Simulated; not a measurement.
## A computed series for SrO: response to strain

Consider SrO in the rock salt structure (space group Fm-3m, No. 225; a = 5.195 Å). Axes: x, y, z lie along the cube axes.

Strains are applied to the cell and any free atomic positions relax; under stress the whole cell relaxes.

Levels (PAW): PBE (420 eV, scalar-relativistic without spin-orbit coupling); PBEsol (420 eV, scalar-relativistic without spin-orbit coupling).

The base cell above is that of PBE; each level relaxes its own structures.

Notes on the quantities. energy relative to the base: free energy F.

| case | energy relative to the base, PBE | energy relative to the base, PBEsol |
|---|---|---|
| isotropic strain −4.77 % | +112 meV/atom | +120 meV/atom |
| isotropic strain +1.33 % | +7.0 meV/atom | +7.4 meV/atom |
| isotropic strain +1.63 % | +10 meV/atom | +11 meV/atom |
| isotropic strain +2.60 % | +26 meV/atom | +27 meV/atom |
| isotropic strain +4.38 % | +69 meV/atom | +73 meV/atom |
| uniaxial strain ε_yy = −4.27 % | +19 meV/atom | +21 meV/atom |
| tensor shear ε_xy = −0.88 % | +0.9 meV/atom | +0.9 meV/atom |
| uniaxial stress, 5 GPa compression along z | +7.7 meV/atom | +6.5 meV/atom |
| uniaxial stress, 8 GPa compression along z | +18 meV/atom | +15 meV/atom |
| strain tensor (xx, yy, zz, yz, xz, xy) = (+0.98, −0.26, −0.02, +0.16, +1.86, −0.34) % | +4.9 meV/atom | +4.8 meV/atom |
| uniaxial stress, 1 GPa tension along z | +0.4 meV/atom | +0.3 meV/atom |
| tensor shear ε_yz = +2.01 % | +4.8 meV/atom | +4.6 meV/atom |

The two levels differ by at most about 7.6 meV/atom. Near ties aside, they put the cases in the same order.

Stability under load was not tested beyond the relaxation.
